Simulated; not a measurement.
Step 1 of the relaxation of Zn vacancy in kesterite Cu2ZnSnS4, charge 0: positions (Å) and forces (eV/Å). These are PBE, PAW (plane waves to 420 eV) values and carry that method's errors. 2×2×2 shifted k-points, no spin polarisation. The relaxation began from host sites, with small random moves.

```
63
Lattice="10.9380 0.0000 0.0000 0.0000 10.9380 0.0000 0.0000 0.0000 10.9304" Properties=species:S:1:pos:R:3:forces:R:3 pbc="T T T"
Cu    -0.0215    -0.0500    -0.0253    0.3479    0.3515   -0.0642
Cu     0.0002     2.7334     2.7415    0.0762   -0.0239   -0.0344
Cu     2.7268    -0.0301     8.1465   -0.1727    0.3235    0.4675
Cu     2.7922     2.7482     5.4559   -0.3968    0.1300    0.1932
Zn     2.7264     0.0037     2.7315    0.0031    0.1185   -0.0031
Sn    -0.0505     0.0036     5.4974   -0.1437    0.6160    0.2369
Sn     2.7614     2.7848    -0.0187   -0.9134   -1.2564   -0.4256
S      1.2872     4.1489     1.4166   -0.0506    0.1491    0.0140
S      1.2668     1.2743     9.4930    0.6869    0.3324    0.4148
S      1.4138     1.4517     4.0431   -0.0504   -0.1225    0.1871
S      1.4079     4.0286     6.8562    0.0143    0.3748   -0.1983
S      4.0051     1.4135     6.8831    0.0766   -0.0609   -0.0481
S      4.0564     4.0166     4.0594    0.0865   -0.0577   -0.2238
S      4.1532     4.1952     9.5119    0.1817    0.3114   -0.1693
S      4.1960     1.3151     1.4156    0.0287    0.1653    0.0409
Cu     0.0139     5.4745    -0.0581   -0.3270   -0.2454   -0.0092
Cu    -0.0006     8.1998     2.7244    0.0161    0.0116   -0.0174
Cu     2.6850     5.4769     8.2308   -0.0734   -0.2743   -0.4747
Cu     2.7320     8.1952     5.4676   -0.0019    0.0204   -0.0038
Zn    -0.0062     8.2088     8.1940    0.0449   -0.0392   -0.0252
Zn     2.7428     5.4654     2.7323   -0.0969    0.0019    0.0013
Sn     0.0000     5.4618     5.4056    0.4696   -0.3863    1.1458
Sn     2.7328     8.2123     0.0004    0.0020   -0.0327   -0.0236
S      1.2809     9.6247     1.4133   -0.0983   -0.1151    0.0630
S      1.3290     6.7422     9.5156   -0.0495    0.1687    0.0214
S      1.4082     6.9169     4.0499    0.1558    0.3130   -0.3153
S      1.4492     9.5279     6.8738   -0.0080   -0.1999   -0.1159
S      4.0129     6.8760     6.8723   -0.0339    0.0094    0.0882
S      4.0497     9.4881     4.0499    0.0323   -0.0770    0.0402
S      4.1519     9.6633     9.5227    0.0159    0.0155   -0.1132
S      4.1947     6.7912     1.4220    0.0164    0.0368   -0.0423
Cu     5.4651    -0.0039     0.0071    0.0396    0.0651   -0.0395
Cu     5.4706     2.7433     2.7323   -0.0403   -0.0509    0.0072
Cu     8.1697    -0.0175     8.1514    0.2804    0.2623   -0.0097
Cu     8.2306     2.7593     5.4177    0.0543   -0.3594    0.3911
Zn     5.4726     2.7425     8.1958    0.0549   -0.0879    0.0140
Zn     8.2032     0.0070     2.7269    0.0579   -0.0120    0.0762
Sn     5.4774     0.0031     5.4663   -0.1450    0.0197    0.0790
Sn     8.2196     2.7476     0.0563    0.4596    0.3820   -1.2400
S      6.7482     4.1405     1.4080   -0.2544    0.2224    0.3450
S      6.7921     1.2835     9.5087    0.0695    0.0341    0.2338
S      6.8747     1.4554     4.0569    0.0903    0.1098   -0.1086
S      6.9277     4.0629     6.8739    0.0658    0.0145   -0.0401
S      9.5123     1.4245     6.9299   -0.0503   -0.0825   -0.3618
S      9.5288     4.0089     4.0439   -0.1893   -0.0118   -0.3139
S      9.6149     4.1776     9.4576   -0.0434   -0.3715    0.7357
S      9.6657     1.3236     1.4203    0.0797   -0.2132    0.1410
Cu     5.4643     5.4738     0.0060    0.0472    0.0248   -0.0324
Cu     5.4745     8.2078     2.7383   -0.0462    0.0082    0.0092
Cu     8.2478     5.4416     8.2276   -0.0885    0.0240    0.0200
Cu     8.2031     8.1994     5.4572    0.0346    0.0059    0.0287
Zn     5.4659     8.1973     8.2036   -0.0054    0.0299   -0.0509
Zn     8.2120     5.4718     2.7313   -0.0674   -0.0673   -0.0236
Sn     5.4700     5.4616     5.4602    0.0315    0.0743    0.1169
Sn     8.2032     8.2056     0.0087    0.0088   -0.0179   -0.1895
S      6.7437     9.6140     1.4219   -0.0305    0.0473   -0.0345
S      6.7928     6.7470     9.5075   -0.0094    0.0017    0.0764
S      6.8793     6.9267     4.0425    0.0368   -0.0048    0.0462
S      6.9300     9.5295     6.8733   -0.1148   -0.2493   -0.0313
S      9.4820     6.8867     6.8868    0.0305   -0.0990   -0.2517
S      9.5299     9.4787     4.0440   -0.0881   -0.1192   -0.1421
S      9.6208     9.6668     9.5172   -0.2789   -0.1158   -0.0477
S      9.6530     6.7863     1.4098    0.1721   -0.0217   -0.0103
```

The cell's energy here lies 0.52 eV above the relaxed end, reached after 4 steps.
